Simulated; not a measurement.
Start from Ga2S3 (space group P-3m1, No. 164; a = 3.537 Å, c = 9.226 Å). Axes: x lies along a and z along c of the hexagonal cell.

All numbers come from r2SCAN, without spin-orbit coupling.

One change was made to it. Results:

```tsv
quantity	base	after
electron mass (principal values)	0.15, 0.40, 0.87 mₑ	0.15, 0.37, 0.82 mₑ
band gap	0.71 eV	0.65 eV
gap character	indirect, K–Γ (53 % along) → M	indirect, A–L (31 % along) → M
smallest direct gap	1.09 eV	1.06 eV
largest internal atomic displacement	–	0.042 Å
```

### Question
Which of these changes matches the shifts?
A. isotropic strain −0.99 %
B. uniaxial strain ε_xx = −0.77 %
C. biaxial strain +4.08 %, plane normal [001]
D. tensor shear ε_yz = +0.63 %

### Answer
A, isotropic strain −0.99 %. For comparison, the band gap in the other runs: biaxial strain +4.08 %, plane normal [001] gives 0.44 eV; uniaxial strain ε_xx = −0.77 % gives 0.67 eV; tensor shear ε_yz = +0.63 % gives 0.70 eV.

Masses are band curvatures over ±0.01 Å⁻¹ around the edge. One number stands for values within 4 % of each other. No symmetry-breaking start was tried, so stability is untested. The cell may lie outside the range where this phase exists. Ga2S3 in this structure type is a model phase that may not exist. Labels are those of the standard path for the cell's own space group.
